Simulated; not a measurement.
Al on the 1x1 (110) surface of rutile TiO2 (cut with top plane O), one in a 2x1 cell, energies for each (38.9 Å²). Energies are against an atom of fcc Al, without zero-point or thermal terms; each row is named by its start.

Host crystal: rutile TiO2, with a band gap (PBE, scalar-relativistic without spin-orbit coupling).

Calculation: PBE (plane waves to 420 eV, PAW).

Set-up: 49 atoms, 12.7 Å thick at the start under the adsorbate; mesh 4x3x1; 0.01 eV smearing; dipole correction on; 24 atoms held, the rest relaxed; each run with such symmetry as its start has; spin-polarised, no spin-orbit, no U, no dispersion correction.

A negative adsorption energy means that the adsorbate is more stable on the surface than in its reference. Starts that drift may end in the same place. Heights count from the host atoms within 0.3 Å of the top one. Moments of ungapped slabs depend on the mesh.

| starting site | E_ads (eV) | height (Å) | nearest host atom (Å) | bonded to | change of the vacuum step (eV) | lateral drift (Å) | moment (μB) |
|---|---|---|---|---|---|---|---|
| top O | … | 1.81 | O 1.76 | O | -1.57 | 0.0 | 0.7 |
| over Ti at depth 1.1 Å | 0.57 | 1.37 | O 1.92 | 2 O + Ti | … | 0.0 | 0.7 |
| over O at depth 1.2 Å | 0.49 | … | O 1.84 | 3 O + Ti | -1.14 | 0.9 | 0.8 |

Some entries are withheld; supply them.


- top O, E_ads (eV): 0.83
- over Ti at depth 1.1 Å, change of the vacuum step (eV): -0.57
- over O at depth 1.2 Å, height (Å): 0.66
